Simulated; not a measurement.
Input:

```xyz
2
Lattice="3.3480 0.0000 0.0000 1.6740 2.8994 0.0000 1.6740 -0.9665 2.6075" Properties=species:S:1:pos:R:3 pbc="T T T"
P      3.3480     1.9330     0.6434
B      0.0000     0.0000     0.0084
```

No spin polarisation.

Computed with PBE (PAW; 420 eV plane waves; no spin-orbit coupling), earlier PAW set. Settings: 12×12×12 k-points, 0.05 eV Fermi–Dirac smearing.

Question: Estimate the gap character.

Answer: Indirect, Γ → F–Γ (11 % along).

Question: What band gap does the calculation give?

Answer: 1.10 eV.

Question: Estimate the mean in-plane stress (compression positive).

Answer: -15.1 GPa.

Question: Estimate the hole mass.

Answer: 0.17 mₑ out of plane, 0.47 mₑ in plane (at Γ).

The cells carry an imposed strain or load. Masses are band curvatures over ±0.01 Å⁻¹ around the edge. No phonon test of stability was made. The cell was made from BP in the zinc blende structure (space group F-43m, No. 216) by this change: biaxial strain +4.10 %, plane normal [111], relaxed out of plane.
